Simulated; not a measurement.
# Response to strain in SiC

Start from SiC (space group P6_3mc, No. 186).

```xyz
8
Lattice="3.0941 0.0000 0.0000 -1.5471 2.6796 0.0000 0.0000 0.0000 10.1292" Properties=species:S:1:pos:R:3 pbc="T T T"
Si     0.0000     0.0000     0.0031
Si     0.0000     0.0000     5.0677
Si     1.5471     0.8932     7.5994
Si     0.0000     1.7864     2.5349
C      0.0000     0.0000     8.2335
C      0.0000     0.0000     3.1690
C      1.5471     0.8932     5.6948
C      0.0000     1.7864     0.6302
```

Cartesian axes are those of the cell as printed.

Strains are applied to the cell and any free atomic positions relax; under biaxial strain the out-of-plane vector relaxes too.

Method: Kohn–Sham DFT with the PBE functional, run with PAW and 420 eV plane waves, no SOC, earlier PAW set.

Candidates:
(a) biaxial strain −4.99 %, plane normal [001], relaxed out of plane
(b) biaxial strain −4.49 %, plane normal [001], relaxed out of plane
(c) tensor shear ε_xy = +0.91 %

Before the change:

- Smallest direct gap = 3.34 eV

Q: Order them by smallest direct gap, highest first.

A: (c) tensor shear ε_xy = +0.91 % (3.27 eV), (b) biaxial strain −4.49 %, plane normal [001], relaxed out of plane (3.08 eV), (a) biaxial strain −4.99 %, plane normal [001], relaxed out of plane (3.03 eV)

Stability against distortions was not tested.
